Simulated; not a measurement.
A self-consistent single point of LaScO3 (Pnma, 20 atoms in the cell) with the unnamed code.

Method of the run: PBE, PAW files (plane waves; the unnamed code).

```
LaScO3
1.0
    5.66425     0.00000     0.00000
    0.00000     7.90781     0.00000
    0.00000     0.00000     5.54862
La Sc O
4 4 12
Direct
  0.95538   0.25000   0.01146
  0.04462   0.75000   0.98854
  0.54462   0.75000   0.51146
  0.45538   0.25000   0.48854
  0.50000   0.00000   0.00000
  0.00000   0.00000   0.50000
  0.00000   0.50000   0.50000
  0.50000   0.50000   0.00000
  0.53377   0.25000   0.89948
  0.46623   0.75000   0.10052
  0.96623   0.75000   0.39948
  0.03377   0.25000   0.60052
  0.29628   0.94648   0.70362
  0.70372   0.05352   0.29638
  0.20372   0.05352   0.20362
  0.79628   0.94648   0.79638
  0.79628   0.55352   0.79638
  0.20372   0.44648   0.20362
  0.70372   0.44648   0.29638
  0.29628   0.55352   0.70362
```

Reference input (self-consistent single point, DFT, PBE, plane waves, PAW files): basis.ecutwfc = 30.9 Ry; kpoints.mp_grid.grid = 4 3 4; hamiltonian.xc = pbe; hamiltonian.pseudopotentials = {kind: paw} (the program's default PAW files); scf.occupations.method = fixed. This run's input differs from it in these lines:

Unnamed-code input:
```diff
@@ -28,3 +28,3 @@
 basis:
-  ecutwfc: 30.9 Ry
+  ecutwfc: 35.6 Ry
 kpoints:
```

Output (repeated stretches shortened):

```
SCF iter   1: F=—  HF=-40393.329378 eV  |F-HF|=—  |Δ(HF+E_count)|=         —  Δρ=4.64e-2  dr2=4.70e0  ethr=3.10e-3  ⟨swp⟩=3.0  Hψ=5688  notcnv=0  defer=267
all-band conjugate gradients solve this SCF's bands
preconditioner: auto → Resta (q_TF=auto, 2.535 Å⁻¹)
SCF iter   2: F=—  HF=-40393.167988 eV  |F-HF|=—  |Δ(HF+E_count)|=   1.61e-1  Δρ=2.56e-2  dr2=1.64e0  ethr=2.94e-3  ⟨swp⟩=3.0  Hψ=2820  notcnv=0  defer=304
   [... lines left out ...]
SCF iter   6: F=—  HF=-40393.376278 eV  |F-HF|=—  |Δ(HF+E_count)|=   1.29e-3  Δρ=1.55e-4  dr2=5.33e-5  ethr=5.66e-7  ⟨swp⟩=2.0  Hψ=2966  notcnv=0  defer=323
SCF iter   7: F=—  HF=-40393.375662 eV  |F-HF|=—  |Δ(HF+E_count)|=   6.15e-4  Δρ=1.45e-4  dr2=4.02e-5  ethr=3.33e-8  ⟨swp⟩=2.0  Hψ=2859  notcnv=0  defer=323
SCF iter   8: F=—  HF=-40393.375656 eV  |F-HF|=—  |Δ(HF+E_count)|=   6.87e-6  Δρ=2.70e-5  dr2=1.48e-6  ethr=2.51e-8  ⟨swp⟩=2.0  Hψ=2603  notcnv=0  defer=323
SCF iter   9: F=-40393.375656 eV  HF=-40393.375656 eV  |F-HF|=7.50e-8  |Δ(HF+E_count)|=   3.00e-7  Δρ=6.17e-6  dr2=8.42e-8  ethr=6.25e-11  ⟨swp⟩=16.6  Hψ=12824  notcnv=0
SCF 1 converged in 9 iterations: F = -40393.375656 eV  dr2 = 8.42e-8
Free energy (F): -40393.375656 eV
Internal energy: -40393.375656 eV  (E = F + TS)
E sigma→0 (E₀):  -40393.375656 eV
Fermi energy:    10.848300 eV
--- Forces (eV/Å), atoms counted from 1 ---
  atom   1  La    -0.00925100    -0.00000000    -0.03535530
  atom   2  La     0.00925100     0.00000000     0.03535530
  atom   3  La     0.00925100    -0.00000000    -0.03535530
  atom   4  La    -0.00925100     0.00000000     0.03535530
  atom   5  Sc     0.00000000    -0.00000000     0.00000000
  atom   6  Sc     0.00000000    -0.00000000    -0.00000000
  atom   7  Sc     0.00000000     0.00000000     0.00000000
  atom   8  Sc     0.00000000     0.00000000     0.00000000
  atom   9  O     -0.14584690    -0.00000000     0.09091840
   [... lines left out ...]
  atom  20  O     -0.06577719    -0.10977999    -0.00127833
--- Stress (GPa, compression-positive) ---
       16.192315      -0.000000      -0.000000
       -0.000000      15.778708       0.000000
       -0.000000       0.000000      16.766557
  P = ⅓ Tr σ = 16.2459 GPa (162.459 kbar)
  The stress holds the Pulay correction. Without it, at fixed plane waves, as pw.x and ABINIT print it: P = 16.2361 GPa
```

The run converged in 9 iterations. Against the reference run the free energy falls by 1.6 meV/atom, the pressure hardly changes (16.24 to 16.25 GPa), the largest force stays at 0.172 eV/Å and the gap on the mesh moves little (4.091 to 4.090 eV).

The starting cell comes from a database of computed structures (which also holds hypothetical and non-ambient phases and stackings), without a prior relaxation at this level. Its lattice was rescaled by a random factor within 2.5 % of one. The unnamed code's pressure includes its estimate of the finite-basis (Pulay) stress.
